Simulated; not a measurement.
We consider Na3SeBr (model structure, started from the Li3OCl type, Pm-3m, No. 221, 5 atoms in the cell), described by G0W0@PBEsol+SOC (plane waves, hard PAW, contour deformation, complete-basis limit, spin–orbit shift from PBEsol).

Numerical settings: largest k mesh 6×6×6 (not extrapolated in the mesh).

Cell (relaxed with PBEsol):

```cif
data_BrNa3Se
_chemical_formula_sum 'Na3 Br1 Se1'
_space_group_name_H-M_alt 'P 1'
_space_group_IT_number 1
_cell_length_a 5.38802
_cell_length_b 5.38802
_cell_length_c 5.38802
_cell_angle_alpha 90.000
_cell_angle_beta 90.000
_cell_angle_gamma 90.000
loop_
_space_group_symop_operation_xyz
  'x, y, z'
loop_
_atom_site_label
_atom_site_type_symbol
_atom_site_fract_x
_atom_site_fract_y
_atom_site_fract_z
_atom_site_occupancy
Na1 Na 0.00000 0.50000 0.50000 1
Na2 Na 0.50000 0.00000 0.50000 1
Na3 Na 0.50000 0.50000 0.00000 1
Br1 Br 0.00000 0.00000 0.00000 1
Se1 Se 0.50000 0.50000 0.50000 1
```

**Question.** Estimate the band gap that the calculation returns.

**Answer.** 
band gap: 4.16 eV

Note: spin–orbit coupling enters as the shift of the gap found with a semilocal functional; the relaxation could raise the start's symmetry but not lower it, so the cell can be a saddle point.

Static lattice: no zero-point or thermal effects.

The result took very roughly 2.2 core-hours.

A model structure was made by putting elements into a prototype or built by hand; it is no filed structure, need not be a known phase, and can be a saddle point held by its symmetry.
